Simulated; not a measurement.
A 64-atom cell of Cu on the Ta site in rock-salt TaN, charge 0, off equilibrium (a step of a relaxation). Method: PBE, PAW (plane waves to 420 eV). 4×4×4 shifted k-points, no spin polarisation. The relaxation began from host sites. No random moves were made, so the site's symmetry is held.

```
64
Lattice="8.834 0.000 0.000 0.000 8.834 0.000 0.000 0.000 8.834" Properties=species:S:1:pos:R:3 pbc="T T T"
Cu     0.000     0.000     0.000
Ta     0.000     2.209     2.209
Ta     2.209     0.000     2.209
Ta     2.209     2.209     0.000
N      0.000     0.000     2.209
N      0.000     2.209     0.000
N      2.209     0.000     0.000
N      2.209     2.209     2.209
Ta     0.000     0.000     4.417
Ta     0.000     2.209     6.626
Ta     2.209     0.000     6.626
Ta     2.209     2.209     4.417
N      0.000     0.000     6.626
N      0.000     2.209     4.417
N      2.209     0.000     4.417
N      2.209     2.209     6.626
Ta     0.000     4.417     0.000
Ta     0.000     6.626     2.209
Ta     2.209     4.417     2.209
Ta     2.209     6.626     0.000
N      0.000     4.417     2.209
N      0.000     6.626     0.000
N      2.209     4.417     0.000
N      2.209     6.626     2.209
Ta     0.000     4.417     4.417
Ta     0.000     6.626     6.626
Ta     2.209     4.417     6.626
Ta     2.209     6.626     4.417
N      0.000     4.417     6.626
N      0.000     6.626     4.417
N      2.209     4.417     4.417
N      2.209     6.626     6.626
Ta     4.417     0.000     0.000
Ta     4.417     2.209     2.209
Ta     6.626     0.000     2.209
Ta     6.626     2.209     0.000
N      4.417     0.000     2.209
N      4.417     2.209     0.000
N      6.626     0.000     0.000
N      6.626     2.209     2.209
Ta     4.417     0.000     4.417
Ta     4.417     2.209     6.626
Ta     6.626     0.000     6.626
Ta     6.626     2.209     4.417
N      4.417     0.000     6.626
N      4.417     2.209     4.417
N      6.626     0.000     4.417
N      6.626     2.209     6.626
Ta     4.417     4.417     0.000
Ta     4.417     6.626     2.209
Ta     6.626     4.417     2.209
Ta     6.626     6.626     0.000
N      4.417     4.417     2.209
N      4.417     6.626     0.000
N      6.626     4.417     0.000
N      6.626     6.626     2.209
Ta     4.417     4.417     4.417
Ta     4.417     6.626     6.626
Ta     6.626     4.417     6.626
Ta     6.626     6.626     4.417
N      4.417     4.417     6.626
N      4.417     6.626     4.417
N      6.626     4.417     4.417
N      6.626     6.626     6.626
```

Question: Which atoms (counted from 1) feel the largest forces, and how much energy is released by the end of this relaxation?

Answer: 
```json
[
 {"atom": "Ta2", "Fx": "0.00", "Fy": "-0.34", "Fz": "-0.34", "size (eV/Å)": "0.48"},
 {"atom": "Ta3", "Fx": "-0.34", "Fy": "0.00", "Fz": "-0.34", "size (eV/Å)": "0.48"},
 {"atom": "Ta4", "Fx": "-0.34", "Fy": "-0.34", "Fz": "0.00", "size (eV/Å)": "0.48"},
 {"atom": "Ta10", "Fx": "0.00", "Fy": "-0.34", "Fz": "0.34", "size (eV/Å)": "0.48"},
 {"atom": "Ta11", "Fx": "-0.34", "Fy": "0.00", "Fz": "0.34", "size (eV/Å)": "0.48"},
 {"atom": "Ta26", "Fx": "0.00", "Fy": "0.34", "Fz": "0.34", "size (eV/Å)": "0.48"},
 {"atom": "Ta20", "Fx": "-0.34", "Fy": "0.34", "Fz": "0.00", "size (eV/Å)": "0.48"},
 {"atom": "Ta18", "Fx": "0.00", "Fy": "0.34", "Fz": "-0.34", "size (eV/Å)": "0.48"},
 {"atom": "Ta52", "Fx": "0.34", "Fy": "0.34", "Fz": "0.00", "size (eV/Å)": "0.48"},
 {"atom": "Ta43", "Fx": "0.34", "Fy": "0.00", "Fz": "0.34", "size (eV/Å)": "0.48"},
 {"atom": "Ta35", "Fx": "0.34", "Fy": "0.00", "Fz": "-0.34", "size (eV/Å)": "0.48"},
 {"atom": "Ta36", "Fx": "0.34", "Fy": "-0.34", "Fz": "0.00", "size (eV/Å)": "0.48"}
]
```
Relaxation lowers the energy by 0.16 eV.
